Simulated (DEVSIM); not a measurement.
Device: abrupt InP n-p junction, at 250 K.

```csv
layer (left to right),material,thickness (μm),Nd (cm⁻³),Na (cm⁻³),τn (s),τp (s)
1,InP,41.0,1e16,-,4.3e-10,4.3e-10
2,InP,2.60,-,2e17,4.3e-10,4.3e-10
```

Left contact: ohmic. Right contact: ohmic. Voltage is applied to the left contact. Recombination: SRH at mid-gap, radiative, Auger. Mobility is constant in doping.

This is a model device: material constants are rounded textbook-type values typed into the input, and sizes, dopings and lifetimes were drawn at random. Values at 300 K; Nc and Nv go as T^1.5, mobilities as T to minus their exponent, the gap by Varshni's rule with the affinity fixed.

```tsv
parameter	InP
gap (eV)	1.344
affinity (eV)	4.38
permittivity	12.5
Nc (cm⁻³)	5.7e17
Nv (cm⁻³)	1.1e19
μn (cm²/Vs)	5200
μp (cm²/Vs)	170
T exponent of μn	2
T exponent of μp	2
B (cm³/s)	1.2e-10
Cn (cm⁶/s)	9e-31
Cp (cm⁶/s)	9e-31
Varshni α (eV/K)	0.000363
Varshni β (K)	162
```

Simulated with DEVSIM: 1D drift-diffusion, Boltzmann statistics, complete ionisation; no tunnelling, impact ionisation, image-force lowering or self-heating.

Q: Tabulate band edges, carrier densities and field at -1.0 V on the left contact.

A: Energies count from the Fermi level of the right contact; mesh points crowd at the junctions.

```json
[
 {"x (μm)": "0.000", "Ec (eV)": "1.081", "Ev (eV)": "-0.278", "n (cm⁻³)": "1.0e16", "p (cm⁻³)": "< 1e2", "field (V/cm)": "≈ 0"},
 {"x (μm)": "0.03735", "Ec (eV)": "1.081", "Ev (eV)": "-0.278", "n (cm⁻³)": "1.0e16", "p (cm⁻³)": "< 1e2", "field (V/cm)": "≈ 0"},
 {"x (μm)": "0.1328", "Ec (eV)": "1.081", "Ev (eV)": "-0.278", "n (cm⁻³)": "1.0e16", "p (cm⁻³)": "< 1e2", "field (V/cm)": "≈ 0"},
 {"x (μm)": "0.3764", "Ec (eV)": "1.081", "Ev (eV)": "-0.278", "n (cm⁻³)": "1.0e16", "p (cm⁻³)": "< 1e2", "field (V/cm)": "≈ 0"},
 {"x (μm)": "1.393", "Ec (eV)": "1.081", "Ev (eV)": "-0.278", "n (cm⁻³)": "1.0e16", "p (cm⁻³)": "< 1e2", "field (V/cm)": "≈ 0"},
 {"x (μm)": "3.596", "Ec (eV)": "1.081", "Ev (eV)": "-0.278", "n (cm⁻³)": "1.0e16", "p (cm⁻³)": "< 1e2", "field (V/cm)": "≈ 0"},
 {"x (μm)": "9.224", "Ec (eV)": "1.081", "Ev (eV)": "-0.279", "n (cm⁻³)": "1.0e16", "p (cm⁻³)": "< 1e2", "field (V/cm)": "≈ 0"},
 {"x (μm)": "27.92", "Ec (eV)": "1.081", "Ev (eV)": "-0.279", "n (cm⁻³)": "1.0e16", "p (cm⁻³)": "< 1e2", "field (V/cm)": "≈ 0"},
 {"x (μm)": "35.89", "Ec (eV)": "1.081", "Ev (eV)": "-0.279", "n (cm⁻³)": "1.0e16", "p (cm⁻³)": "5.9e8", "field (V/cm)": "≈ 0"},
 {"x (μm)": "39.10", "Ec (eV)": "1.081", "Ev (eV)": "-0.279", "n (cm⁻³)": "1.0e16", "p (cm⁻³)": "4.8e11", "field (V/cm)": "≈ 0"},
 {"x (μm)": "40.27", "Ec (eV)": "1.081", "Ev (eV)": "-0.279", "n (cm⁻³)": "1.0e16", "p (cm⁻³)": "5.7e12", "field (V/cm)": "≈ 0"},
 {"x (μm)": "40.81", "Ec (eV)": "1.085", "Ev (eV)": "-0.275", "n (cm⁻³)": "8.4e15", "p (cm⁻³)": "2.1e13", "field (V/cm)": "950"},
 {"x (μm)": "40.94", "Ec (eV)": "1.148", "Ev (eV)": "-0.212", "n (cm⁻³)": "4.4e14", "p (cm⁻³)": "4.5e14", "field (V/cm)": "12000"},
 {"x (μm)": "40.99", "Ec (eV)": "1.230", "Ev (eV)": "-0.130", "n (cm⁻³)": "1.0e13", "p (cm⁻³)": "2.0e16", "field (V/cm)": "22000"},
 {"x (μm)": "41.04", "Ec (eV)": "1.279", "Ev (eV)": "-0.081", "n (cm⁻³)": "1.0e12", "p (cm⁻³)": "2.0e17", "field (V/cm)": "560"},
 {"x (μm)": "41.13", "Ec (eV)": "1.279", "Ev (eV)": "-0.080", "n (cm⁻³)": "9.4e11", "p (cm⁻³)": "2.0e17", "field (V/cm)": "≈ 0"},
 {"x (μm)": "41.36", "Ec (eV)": "1.279", "Ev (eV)": "-0.080", "n (cm⁻³)": "8.3e11", "p (cm⁻³)": "2.0e17", "field (V/cm)": "≈ 0"},
 {"x (μm)": "41.95", "Ec (eV)": "1.279", "Ev (eV)": "-0.080", "n (cm⁻³)": "5.8e11", "p (cm⁻³)": "2.0e17", "field (V/cm)": "≈ 0"},
 {"x (μm)": "43.10", "Ec (eV)": "1.279", "Ev (eV)": "-0.080", "n (cm⁻³)": "1.7e11", "p (cm⁻³)": "2.0e17", "field (V/cm)": "≈ 0"},
 {"x (μm)": "43.41", "Ec (eV)": "1.279", "Ev (eV)": "-0.080", "n (cm⁻³)": "6.1e10", "p (cm⁻³)": "2.0e17", "field (V/cm)": "≈ 0"},
 {"x (μm)": "43.54", "Ec (eV)": "1.279", "Ev (eV)": "-0.080", "n (cm⁻³)": "2.0e10", "p (cm⁻³)": "2.0e17", "field (V/cm)": "≈ 0"},
 {"x (μm)": "43.60", "Ec (eV)": "1.279", "Ev (eV)": "-0.080", "n (cm⁻³)": "< 1e2", "p (cm⁻³)": "2.0e17", "field (V/cm)": "≈ 0"}
]
```
